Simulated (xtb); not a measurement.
xtb 6.7.1, GFN1-xTB: Hf(NEt2)(OSiH3)3 (CC[N](CC)[Hf]([O][SiH3])([O][SiH3])[O][SiH3]), 31 atoms. The geometry is a generated start, not checked to be a minimum at this level.

* **run flags**: --grad
* **method**: GFN1-xTB
* **--acc**: 1 (default)
* **--etemp (K)**: 300 (default)
* **basis functions**: 110
* **valence electrons**: 74

Charge 0 and multiplicity 1 are set for this test and not shown to be the ground state.

One run each on 1 thread. Values of broydamp tried: 0.02, 0.05, 0.1, 0.2, 0.4 (default), 0.6, 0.8, 1.

Task: Predict the course of the SCC iterations along this series.

Result: Fewest SCC iterations, within one of each other: 0.2 with 15, 0.4 (default) with 14. The count rises to 34 at 0.02. All converge to one solution.

```json
[
 {"broydamp": "0.02", "SCC iterations": "34", "end": "same solution"},
 {"broydamp": "0.05", "SCC iterations": "23", "end": "same solution"},
 {"broydamp": "0.1", "SCC iterations": "16", "end": "same solution"},
 {"broydamp": "0.2", "SCC iterations": "15", "end": "same solution"},
 {"broydamp": "0.4 (default)", "SCC iterations": "14", "end": "same solution"},
 {"broydamp": "0.6", "SCC iterations": "17", "end": "same solution"},
 {"broydamp": "0.8", "SCC iterations": "19", "end": "same solution"},
 {"broydamp": "1", "SCC iterations": "18", "end": "same solution"}
]
```
